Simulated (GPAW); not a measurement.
# Short convergence ladders for BaGaSnH (P3m1, 4 atoms in the cell)

```
BaGaSnH
1.0
    4.63239     0.00000     0.00000
   -2.31619     4.01176     0.00000
    0.00000     0.00000     5.42507
Ba Ga Sn H
1 1 1 1
Cartesian
  0.00000   2.67451   5.47425
  0.00000   0.00000   2.24213
  2.31620   1.33725   2.93361
  0.00000   0.00000   0.48723
```

Base method: LDA (Perdew-Wang 92), GPAW PAW datasets LDA (gpaw-data 1.0.1) (plane waves; GPAW 25.7.0).

Base settings: mode = pw; ecut = 800 eV; xc = LDA; kpts = 3 3 2; mesh shift (steps) = 0 0 0; occupations.name = fermi-dirac; occupations.width = 0.1 eV; nbands = -4; convergence.density = 1e-05 e/electron; convergence.bands = -2.

The count of work is k-points × plane waves × bands × iterations; it is no time. 

**The k-point mesh at a smearing width of 0.02 eV**

In this ladder: occupations.width = 0.02 eV; nbands = -8; convergence.bands = default.

Only quantities that move along the ladder and can be compared are tabulated.

| kpts | free energy less the last step's (meV/atom) | pressure (GPa) | largest difference of a force vector from the last step's (eV/Å) | count of work / last |
|---|---|---|---|---|
| 3 3 2 | 75.29 | -3.26 | 0.158 | 0.033 |
| 5 5 4 | 8.33 | -3.90 | 0.026 | 0.11 |
| 8 8 6 | 0.86 | -3.95 | 0.003 | 0.26 |
| 9 9 7 | 0.46 | -3.97 | 0.004 | 0.39 |
| 13 13 10 | 0.00 | -3.96 | 0.000 | 1.0 |

Coarsest kpts that holds the forces within 0.01 eV/Å of the last step, with all finer ones: 8 8 6, at 0.26 of the last step's count of work; the step before is off by 0.026 eV/Å.

Coarsest kpts that holds the free energy within 2 meV/atom of the last step, with all finer ones: 8 8 6, at 0.26 of the last step's count of work; the step before is off by 8.3 meV/atom.

Coarsest kpts that holds the pressure within 0.05 GPa of the last step, with all finer ones: 8 8 6, at 0.26 of the last step's count of work; the step before is off by 0.06 GPa.

**The mesh under tetrahedron occupations**

In this ladder: occupations.name = improved-tetrahedron-method; occupations.width = default; nbands = -8; convergence.bands = default.

Only quantities that move along the ladder and can be compared are tabulated.

```csv
kpts,free energy less the last step's (meV/atom),largest difference of a force vector from the last step's (eV/Å),count of work / last
4 4 3,18.85,0.060,0.016
7 7 5,1.76,0.009,0.058
10 10 8,0.30,0.002,0.19
12 12 9,0.13,0.003,0.29
19 19 14,0.00,0.000,1.0
```

Coarsest kpts that holds the free energy within 5 meV/atom of the last step, with all finer ones: 7 7 5, at 0.058 of the last step's count of work; the step before is off by 19 meV/atom.

Coarsest kpts that holds the forces within 0.02 eV/Å of the last step, with all finer ones: 7 7 5, at 0.058 of the last step's count of work; the step before is off by 0.060 eV/Å.

On the base run: the starting cell comes from a database of computed structures (which also holds hypothetical and non-ambient phases and stackings), without a prior relaxation at this level. Its lattice was rescaled by up to half a per cent. One atom was moved a little off its site on purpose. In the base run, with a pressure of about -3 GPa the cell is away from its equilibrium volume at this level. Without a gap this mesh is coarse (it stands for a supercell whose shortest vector is 11 Å).
